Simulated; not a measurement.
A periodic model of amorphous Sn26O30:

```
CELL_PARAMETERS angstrom
     10.40048     0.00000     0.00000
      0.00000    10.40048     0.00000
      0.00000     0.00000    10.40048
ATOMIC_POSITIONS crystal
  Sn 0.40469 0.67625 0.96176
  Sn 0.19228 0.47040 0.75106
  Sn 0.32163 0.73236 0.49135
  Sn 0.97135 0.71181 0.89939
  Sn 0.74580 0.29873 0.10286
  Sn 0.61856 0.62835 0.19019
  Sn 0.23026 0.27104 0.39282
  Sn 0.25162 0.47445 0.15215
  Sn 0.82434 0.02058 0.82798
  Sn 0.40338 0.13969 0.08524
  Sn 0.52618 0.92017 0.79163
  Sn 0.70420 0.59894 0.80703
  Sn 0.66152 0.94765 0.10315
  Sn 0.89586 0.12268 0.41550
  Sn 0.57539 0.45650 0.52533
  Sn 0.06326 0.26329 0.98840
  Sn 0.01761 0.77672 0.59298
  Sn 0.95254 0.74142 0.22739
  Sn 0.17741 0.97477 0.29052
  Sn 0.51640 0.05531 0.43338
  Sn 0.67074 0.76827 0.48624
  Sn 0.23597 0.05804 0.64612
  Sn 0.90453 0.43781 0.38183
  Sn 0.87198 0.32342 0.67936
  Sn 0.51840 0.33970 0.84062
  Sn 0.14734 0.95772 0.97713
  O  0.30489 0.07271 0.42374
  O  0.18816 0.79680 0.35479
  O  0.60185 0.59961 0.38286
  O  0.93067 0.85745 0.76193
  O  0.23895 0.15138 0.95508
  O  0.08429 0.14570 0.31826
  O  0.42708 0.58158 0.14510
  O  0.48466 0.84992 0.44741
  O  0.03111 0.92028 0.16385
  O  0.74294 0.49348 0.14063
  O  0.97983 0.29101 0.51076
  O  0.83039 0.13722 0.66756
  O  0.31984 0.27924 0.20451
  O  0.98908 0.08730 0.92378
  O  0.42875 0.04364 0.67627
  O  0.53137 0.05748 0.22276
  O  0.53686 0.28277 0.03300
  O  0.80677 0.27571 0.30735
  O  0.78291 0.44573 0.54662
  O  0.05927 0.63157 0.73912
  O  0.20597 0.85799 0.61921
  O  0.50639 0.01494 0.96581
  O  0.73043 0.39238 0.80333
  O  0.53599 0.53856 0.89137
  O  0.28697 0.98202 0.13479
  O  0.02607 0.35467 0.79866
  O  0.74517 0.77823 0.25695
  O  0.24726 0.49414 0.94766
  O  0.60211 0.62516 0.63555
  O  0.58541 0.76025 0.04913
```

Methods: PBE, scalar-relativistic without spin-orbit coupling; r2SCAN, scalar-relativistic without spin-orbit coupling; HSE06, scalar-relativistic without spin-orbit coupling. The geometry was relaxed with PBE at the zone centre alone. Neutral PBE cell, which sets pressure and energy: sampling: a 2×2×2 Γ-centred mesh; Fermi-Dirac width 0.02 eV; no spin polarisation. With all Sn as Sn(II), formal charges would leave 8 holes over, but Sn(IV) on some sites can take these up, as in a mix of SnO and SnO2, so a gap at the Fermi energy is to be expected. Exact exchange is cut at the faces of this 10 Å cell, which leaves hybrid gaps a finite-size error.

A CHGNet melt-quench gave the starting glass, which DFT then relaxed. O atoms were pushed apart under 1.9 Å during the dynamics, to hinder bonds among them. The hot cell started wider than the set density and was brought back towards it in steps. It is the lowest in DFT energy of 2 quenches. It is a model cell: composition and starting density were chosen by hand, and all elements were melted together. No dispersion term was used. Its density started from a set value of 5.90 and ended at 5.26 g/cm³. The simulated quench (nominally 120 K/ps over its main leg) is rapid and tends to freeze in more defects than a deposited or slowly cooled glass has. A cell of this size samples the disorder only roughly. The volume was free in the relaxation, at fixed shape.

Question: Give the pressure, the energy against reference phases and the spacing of the highest filled and lowest empty levels.

Answer: 
* **Pressure on a 2×2×2 Γ-centred mesh**: 0.18 GPa
* **Largest force and stress component on that mesh (the relaxation ran on the zone centre alone)**: 0.15 eV/Å and 1.0 GPa
* **Energy relative to litharge SnO + rutile SnO2 (lowest mix at this level among the phases computed, not always the ambient ones)**: 0.137 eV/atom
* **Level spacing at the Fermi energy on a 2×2×2 Γ-centred mesh (PBE)**: 1.37 eV
* **Level spacing at the Fermi energy at the zone centre (PBE)**: 1.52 eV
* **Level spacing at the Fermi energy at the zone centre (r2SCAN)**: 1.71 eV
* **Level spacing at the Fermi energy at the zone centre (HSE06)**: 2.16 eV
* **Distance between the nearest levels spread over more than a fifth of the atoms or a third of the atoms of their main element (six at least) (PBE, zone centre)**: 1.52 eV

Question: At PBE and the zone centre, how localised are the states just below and above the Fermi level (participation number: the atoms over which a state spreads)?

Answer: The highest filled state is spread over 17.0 atoms' worth, largest on Sn13, with weights by element (charge in smoothed Voronoi cells) Sn 0.54, O 0.46. The lowest empty state is spread over 23.7 atoms' worth, largest on Sn4, with weights by element (charge in smoothed Voronoi cells) Sn 0.62, O 0.38.

Cut-offs for bonds: Sn-Sn 3.06 Å, Sn-O 2.64 Å, O-O 1.58 Å. Two cations that share two anions don't count as bonded, nor two that share one unless they lie closer than Sn-Sn 2.97 Å.
